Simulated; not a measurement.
Start from ZrO₂ (space group P4_2/nmc, No. 137; a = 3.621 Å, c = 5.284 Å). Axes: x, y, z lie along a, b, c of the conventional cell.

Calculations: unnamed code, PBE, PAW, cutoff 420 eV, scalar-relativistic without spin-orbit coupling, earlier PAW set.

Strains are applied to the cell and any free atomic positions relax; under biaxial strain the out-of-plane vector relaxes too; under stress the whole cell relaxes.

One change was made to it. Results:

The shortest interatomic distance falls by 0.0052 Å (2.077 Å → 2.071 Å); the band gap stays essentially unchanged (4.04 eV against 4.05 eV).

Q: Which of these changes matches the shifts?
(A) biaxial strain −2.33 %, plane normal [001], relaxed out of plane
(B) tensor shear ε_xz = −0.76 %
(C) uniaxial stress, 2 GPa tension along z

A: B, tensor shear ε_xz = −0.76 %. For comparison, the band gap in the other runs: biaxial strain −2.33 %, plane normal [001], relaxed out of plane gives 4.25 eV; uniaxial stress, 2 GPa tension along z gives 4.09 eV.

Stability under load was not tested beyond the relaxation. This is not the structure that ZrO2 has at room temperature and ambient pressure.
